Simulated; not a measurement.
A geometry from early in the relaxation of the (111) surface of tetragonal CuAl2 in its 1x1 cell (cut with top plane 2 Al, bottom plane 2 Al), outermost plane spacing 0.59 Å in the ideal cut (one of several cuts of this face), with 2 Al a cell over the bulk's ratio.

```
CELL_PARAMETERS angstrom
      7.77660     0.00000     0.00000
      3.06532     7.14698     0.00000
      0.00000     0.00000    26.00000
ATOMIC_POSITIONS crystal
  Al 0.98270 0.80003 0.31432
  Al 0.30003 0.48270 0.31432
  Al 0.35168 0.85167 0.33693
  Cu 0.71205 0.71205 0.34527
  Cu 0.21205 0.21205 0.34527
  Al 0.57242 0.07242 0.35360
  Al 0.62406 0.44139 0.37621
  Al 0.94139 0.12407 0.37621
  Al 0.99304 0.49304 0.39883
  Cu 0.35341 0.35341 0.40716
  Cu 0.85341 0.85341 0.40716
  Al 0.21378 0.71378 0.41549
  Al 0.26543 0.08276 0.43811
  Al 0.58276 0.76543 0.43811
  Al 0.63440 0.13440 0.46072
  Cu 0.99478 0.99477 0.46905
  Cu 0.49478 0.49477 0.46905
  Al 0.85515 0.35515 0.47739
  Al 0.90679 0.72412 0.50000
  Al 0.22412 0.40679 0.50000
  Al 0.27577 0.77577 0.52261
  Cu 0.63614 0.63614 0.53095
  Cu 0.13614 0.13614 0.53095
  Al 0.49651 0.99651 0.53928
  Al 0.54816 0.36548 0.56189
  Al 0.86549 0.04816 0.56189
  Al 0.91713 0.41713 0.58451
  Cu 0.27750 0.27750 0.59284
  Cu 0.77750 0.77750 0.59284
  Al 0.13788 0.63788 0.60117
  Al 0.18952 0.00685 0.62379
  Al 0.50685 0.68952 0.62379
  Al 0.55850 0.05850 0.64640
  Cu 0.91887 0.91887 0.65473
  Cu 0.41887 0.41887 0.65473
  Al 0.77924 0.27924 0.66307
  Al 0.83089 0.64821 0.68568
  Al 0.14821 0.33089 0.68568
```

Slab: 38 atoms, Al26Cu12, 9.7 Å thick at the start (thin: gaps and levels are the slab's own); k 6x6x1, smearing 0.1 eV, dipole-corrected; one frame; start symmetry kept, larger cells not searched; no spin, no spin-orbit, no U.

Problem. Which of the free atoms feel forces over three tenths of the largest with PBE, and what are they?

Solution. 

```
atom  Fx (eV/Å)     Fy     Fz
----  ---------  -----  -----
Cu4       -0.38   0.06  -0.06
Cu5       -0.10  -0.37  -0.06
Cu34       0.10   0.37   0.06
Cu35       0.38  -0.06   0.06
Al1        0.07  -0.01   0.36
Al2        0.02   0.07   0.36
Al37      -0.02  -0.07  -0.36
Al38      -0.07   0.01  -0.36
Al7        0.12   0.22  -0.26
Al8        0.25   0.03  -0.26
Al31      -0.25  -0.03   0.26
Al32      -0.12  -0.22   0.26
Al9       -0.08  -0.05  -0.23
Al30       0.08   0.05   0.23
Al3       -0.01   0.00   0.21
Al36       0.01   0.00  -0.21
Cu10      -0.01  -0.05   0.13
Cu11      -0.05   0.01   0.13
Cu28       0.05  -0.01  -0.13
Cu29       0.01   0.05  -0.13
Al12      -0.01  -0.01   0.12
Al27       0.01   0.01  -0.12
```
